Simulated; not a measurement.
Start from GaSb in the zinc blende structure (space group F-43m, No. 216; a = 6.2135 Å). Axes: x, y, z lie along the cube axes.

All numbers come from an electronic-structure code, PBE, PAW, cutoff 420 eV, spin-orbit coupling left out.

Strains are applied to the cell and any free atomic positions relax; under biaxial strain the out-of-plane vector relaxes too.

One change was made to it. Results:

```tsv
quantity	base	after
pressure	0.0 GPa	2.4 GPa
energy relative to the base (free energy F)	0 meV/atom	+10 meV/atom
```

Question: Which change produced these results?
A. biaxial strain −1.63 %, plane normal [110], relaxed out of plane
B. isotropic strain −1.59 %
C. isotropic strain +1.16 %

Answer: B, isotropic strain −1.59 %. For comparison, the energy relative to the base in the other runs: isotropic strain +1.16 % gives +4.8 meV/atom; biaxial strain −1.63 %, plane normal [110], relaxed out of plane gives +5.1 meV/atom.

No phonon test of stability was made. All final runs are without spin polarisation.
